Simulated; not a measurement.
Take BaTiO3 (space group P4mm, No. 99; a = 3.9722 Å, c = 4.1130 Å) as the base. Axes: x, y, z lie along a, b, c of the conventional cell.

Calculations: r2SCAN, PAW, 500 eV (scalar-relativistic without spin-orbit coupling).

For the base:

```
Item        Value
--------  -------
Band gap  2.23 eV
```

Now apply this change: uniaxial strain ε_yy = +4.80 %, all other strain components held at zero; the atoms relax in the strained cell within the symmetry Pmm2, which keeps the polarisation along z.

Q: How does this affect the stress, band gap and largest internal atomic displacement?

A: The stress (xx, yy, zz, yz, xz, xy; compression positive) comes out as (-4.84, -11.25, -3.43, 0.00, 0.00, 0.00) GPa; the band gap shrinks by 0.09 eV, from 2.23 eV to 2.14 eV; the largest internal atomic displacement comes out as 0.019 Å.

No phonon test of stability was made, and a polarisation turned towards the stretched y axis, which could be lower in energy, was not tried. All final runs are without spin polarisation.
